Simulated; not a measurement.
The parent structure is MgB2 (space group P6/mmm, No. 191; relaxed with 0.1 eV smearing).

```
MgB2
1.0
    3.06402     0.00000     0.00000
   -1.53201     2.65352     0.00000
    0.00000     0.00000     3.49767
Mg B
1 2
Direct
  0.00000   0.00000   0.00000
  0.66667   0.33333   0.50000
  0.33333   0.66667   0.50000
```

Cartesian axes are those of the cell as printed.

Level of theory: Kohn–Sham DFT with the PBEsol functional, run with PAW and 420 eV plane waves, no SOC.

It is then changed as follows: the cell is compressed by 1.50 % along x with no lateral relaxation, atoms relaxed at fixed cell.

### Question
Predict the stress tensor and what it implies for the stiffness.

### Answer
Stress of the strained cell less that of the base (GPa, compression positive):
```
    6.6     0.0     0.0
    0.0     1.1     0.0
    0.0     0.0     0.6
```

Then −Δσ_ii/ε with ε = -0.0150 gives secant stiffness values (nonlinear terms included at this strain): C11 ≈ 442 GPa, C12 ≈ 71 GPa and C13 ≈ 40 GPa.

No phonon test of stability was made. The final runs are not spin-polarised.
